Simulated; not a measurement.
Data:

```
CdGeAs2
1.0
   -3.02366     3.02366     5.74486
    3.02366    -3.02366     5.74486
    3.02366     3.02366    -5.74486
Cd Ge As
2 2 4
Direct
  0.75000   0.25000   0.50000
  0.00000   0.00000   0.00000
  0.25000   0.75000   0.50000
  0.50000   0.50000   0.00000
  0.14779   0.12500   0.52279
  0.60221   0.62500   0.47721
  0.37500   0.85221   0.97721
  0.87500   0.39779   0.02279
```

No spin polarisation.

Electron doping at 5.0×10^21 cm⁻³ (1.05 per cell), with a uniform compensating background at fixed cell and a 300 K Fermi–Dirac width.

The values are results of PBE, spin-orbit coupling left out, not measurements. Γ-centred 11×11×11 mesh, Fermi–Dirac width 0.0259 eV.

Task: Predict the Fermi level from the conduction band's edge, taken as its lowest level on the mesh.

Result: 
- Fermi level relative to the doped band's edge (positive inside the band; to 0.05 eV) = +1.10 eV

Carriers are added with a uniform compensating background; total energy and stress of such cells depend on the potential's zero and are not compared; many-body gap narrowing is missing at this level. No phonon test of stability was made. The cell was made from CdGeAs₂ in the chalcopyrite structure (space group I-42d, No. 122) by this change: electrons 5.0×10^21 cm⁻³.
